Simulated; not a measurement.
**TaN, alloy series**

Take TaN in the rock salt structure (space group Fm-3m, No. 225; a = 4.416 Å) as the base.

The other end (x = 1) is VN in the rock salt structure (space group Fm-3m, No. 225): 8.72 Å³/atom, gap zero.

V replaces a fraction x of Ta; each row is one arrangement (x, atoms in the cell, starting space group or random), fully relaxed.

Calculations: Kohn–Sham DFT with the PBE functional, run with PAW and 420 eV plane waves, no spin-orbit coupling, earlier PAW set.

Notes on the quantities. mixing energy: to 0.01 eV only: unlike meshes or grids.

| change | mixing energy | magnetic state | density |
|---|---|---|---|
| base | – | not spin-polarised | 15.04 g/cm³ |
| x(V) = 0.25, 8 atoms, P4/mmm | -0.02 eV/atom | ferromagnetic | 12.99 g/cm³ |
| x(V) = 0.333, 6 atoms, I4/mmm | (withheld) | ferromagnetic | 12.24 g/cm³ |
| x(V) = 0.75, 8 atoms, P4/mmm | 0.00 eV/atom | ferrimagnetic | 8.59 g/cm³ |
| x(V) = 0.75, 8 atoms, I4/mmm | -0.02 eV/atom | ferrimagnetic | 8.60 g/cm³ |

Question: Fill in the withheld entries from the trend.

Answer: 
- x(V) = 0.333, 6 atoms, I4/mmm, mixing energy: -0.03 eV/atom

The magnetic state is the one reached from the starting moments; the real material's order can differ, and small cells can't hold many antiferromagnetic ones. These are small ordered cells, not random alloys; other orderings at the same x differ. Stability against distortions was not tested. Starting moments died away, wholly or in part, for Ta → V, x(V) = 0.75, 8 atoms, P4/mmm and x(V) = 0.75, 8 atoms, I4/mmm; another magnetic solution may exist. Spin-polarised in the final run: Ta3VN4, Ta2VN3 and TaV3N4; the other runs are not. This is not the structure that TaN has at room temperature and ambient pressure.
